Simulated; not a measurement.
# Gd: response to strain

Take Gd in the hcp (Mg type) structure (space group P6_3/mmc, No. 194; ferromagnetic; relaxed with 0.1 eV smearing) as the base.

```
CELL_PARAMETERS angstrom
      3.56877     0.00000     0.00000
     -1.78439     3.09065     0.00000
      0.00000     0.00000     5.70008
ATOMIC_POSITIONS crystal
  Gd 0.33333 0.66667 0.75000
  Gd 0.66667 0.33333 0.25000
```

Cartesian axes are those of the cell as printed.

Strains are applied to the cell and any free atomic positions relax; under biaxial strain the out-of-plane vector relaxes too; under stress the whole cell relaxes.

Calculations: unnamed code, PBEsol, PAW, cutoff 420 eV, scalar-relativistic without spin-orbit coupling, earlier PAW set.

Notes on the quantities. pressure: mean of the normal stresses, compression positive.

| case | largest site moment | pressure | volume per atom |
|---|---|---|---|
| base | 7.28 μB | 0.0 GPa | 31.44 Å³ |
| biaxial strain +3.98 %, plane normal [001], relaxed out of plane | 7.27 μB | -1.9 GPa | 33.39 Å³ |
| isotropic strain +0.34 % | 7.29 μB | -0.3 GPa | 31.76 Å³ |
| uniaxial strain ε_xx = −4.58 % | 7.25 μB | 1.7 GPa | 30.00 Å³ |
| uniaxial strain ε_xx = +0.91 % | 7.28 μB | -0.3 GPa | 31.72 Å³ |
| uniaxial strain ε_zz = +3.15 % | 7.31 μB | -1.0 GPa | 32.43 Å³ |
| tensor shear ε_yz = +2.39 % | 7.26 μB | 0.0 GPa | 31.42 Å³ |
| uniaxial stress, 0.5 GPa tension along x | 7.28 μB | – | 31.59 Å³ |

Other magnetic orders, which the real material may have, were not ruled out. The state of the 4f shell was not checked for lower solutions. Stability under load was not tested beyond the relaxation.
